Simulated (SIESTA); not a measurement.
**Short convergence ladders for a (001) slab of CdCl2 (cut from a parent of space group no. 166; 9 atoms in the cell)**

```xyz
9
Lattice="3.8688 0.0000 0.0000 -1.9344 3.3505 0.0000 0.0000 0.0000 29.1403" Properties=species:S:1:pos:R:3 pbc="T T T"
Cd     0.0000     0.0000    20.6943
Cl     1.9344     1.1168    22.1403
Cl     0.0000     0.0000     7.0000
Cd     1.9344     1.1168     8.4461
Cl     0.0000     2.2336     9.8922
Cl     1.9344     1.1168    13.1241
Cd     0.0000     2.2336    14.5702
Cl     0.0000     0.0000    16.0163
Cl     0.0000     2.2336    19.2482
```

Base method: LDA PW92, numerical atomic orbitals DZP, PseudoDojo LDA standard norm-conserving potentials (rewritten from UPF to PSML) run with SIESTA.

Base settings: XC.functional = LDA; XC.authors = PW92; potentials = PseudoDojo LDA standard; PAO.BasisSize = DZP; PAO.EnergyShift = 0.01 Ry; MeshCutoff = 400 Ry; kgrid.MonkhorstPack = 3 3 1; OccupationFunction = FD; ElectronicTemperature = 0.05 eV; MaxSCFIterations = 150.

Core times come from one kind of shared machine, to one figure; runs under 30 s give none.

**The vacuum**

The mesh stays at the base's, so the ladder's end is converged at best in this setting alone.

Only quantities that move along the ladder and can be compared are tabulated; forces are left out, as grid noise moves with the cell; the gap is left out on so coarse a mesh.

| vacuum between outermost atoms (Å) | free energy less the last step's (meV/atom) |
|---|---|
| 3.0 | -28.08 |
| 4.0 | -0.99 |
| 5.0 | 0.00 |
| 6.0 | 0.00 |
| 7.0 | -0.02 |
| 8.0 | -0.01 |
| 10.0 | 0.00 |
| 12.0 | -0.02 |
| 14.0 | -0.02 |
| 17.0 | 0.00 |
| 20.0 | -0.01 |
| 25.0 | 0.00 |
| 30.0 | 0.00 |

Smallest vacuum between outermost atoms (Å) that holds the free energy within 2 meV/atom of the last step, with all finer ones: 4.0; the step before is off by 28 meV/atom.

**The k-point mesh**

Only quantities that move along the ladder and can be compared are tabulated.

| kgrid.MonkhorstPack | free energy less the last step's (meV/atom) | largest difference of a force vector from the last step's (eV/Å) | gap on the mesh (eV) | core time / last (rough) |
|---|---|---|---|---|
| 2 2 1 | 144.33 | 0.009 | 3.757 | – |
| 3 3 1 | 13.51 | 0.003 | 3.825 | – |
| 4 4 1 | 1.71 | 0.001 | 3.832 | 0.5 |
| 5 5 1 | 0.23 | 0.000 | 3.835 | 0.5 |
| 6 6 1 | 0.04 | 0.000 | 3.833 | 0.6 |
| 7 7 1 | 0.01 | 0.000 | 3.837 | 0.5 |
| 8 8 1 | 0.00 | 0.000 | 3.833 | – |
| 10 10 1 | 0.00 | 0.000 | 3.833 | 0.5 |
| 11 11 1 | 0.00 | 0.000 | 3.837 | – |
| 13 13 1 | 0.00 | 0.000 | 3.836 | 0.7 |
| 16 16 1 | 0.00 | 0.000 | 3.833 | 0.7 |
| 18 18 1 | 0.00 | 0.000 | 3.833 | 1 |

Coarsest kgrid.MonkhorstPack that holds the free energy within 2 meV/atom of the last step, with all finer ones: 4 4 1; the step before is off by 14 meV/atom.

Coarsest kgrid.MonkhorstPack that holds the forces within 0.005 eV/Å of the last step, with all finer ones: 3 3 1; the step before is off by 0.009 eV/Å.

On the base run: the starting cell comes from a database of computed structures (which also holds hypothetical and non-ambient phases and stackings), without a prior relaxation at this level. The slab is cut from that crystal, and its faces are unrelaxed. Its lattice was rescaled by up to half a per cent. Spin polarisation is off, though cut faces can carry moments; a gap of a slab can lie between surface states. Values carry the incompleteness of an atom-centred basis.
